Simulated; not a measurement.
AlN (wurtzite), pyramidal I {10-11} plane, cut in the gap of 0.51 Å between Al and N layers, slip along 1/3<11-23>. One fault in a tilted cell, atoms relaxed along the normal alone, height held. The relaxation kept the symmetry of its start, so a lower minimum of less symmetry isn't excluded. Γ-centred 9×5×2 mesh, Fermi-Dirac smearing of 0.05 eV. On the geometry relaxed with PBE (plane waves, PAW), PBE's highest fault energy of the shifts 1/6, 1/3, 1/2 and 2/3 is 7.20 J/m². Scalar-relativistic, no spin-orbit coupling.

Question: What does r2SCAN give on the same geometry, and which way does PBE differ? What does the single point cost against one with a GGA (PBEsol)?

Answer: 7.55 J/m²: PBE lies below it by 5 %. The others differ from it by -8 % (LDA), -6 % (PBEsol). A single point costs roughly 3 times PBEsol's, in part because r2SCAN ran at a cutoff of 500 eV and PBEsol at 420 eV. r2SCAN is a yardstick, not the exact value, and runs at PBE's lattice, where the bulk stands at -8.1 GPa in LDA, -3.4 GPa in PBEsol, -4.6 GPa in r2SCAN.
